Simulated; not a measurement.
Base system: YN in the rock salt structure (space group Fm-3m, No. 225; a = 4.856 Å). Axes: x, y, z lie along the cube axes.

Calculations: PBEsol, no spin-orbit coupling.

It is then changed as follows: the cell is scaled by 1.0190 in all directions; the atoms relax in the strained cell.

Problem. Predict the stress tensor and what it implies for the stiffness.

Solution. Stress of the strained cell less that of the base (GPa, compression positive):
```
  -8.58    0.00    0.00
   0.00   -8.58    0.00
   0.00    0.00   -8.58
```

Then B = −ΔP/(ΔV/V₀) with ΔV/V₀ = 0.0581 gives secant stiffness values (nonlinear terms included at this strain): B ≈ 148 GPa.

As a check, the harmonic strain energy −½ V₀ Δσ:ε is 22 meV/atom; the computed energy rise is 23 meV/atom.

Stability against distortions was not tested. The base started in Pnma and relaxed to Fm-3m at this level.
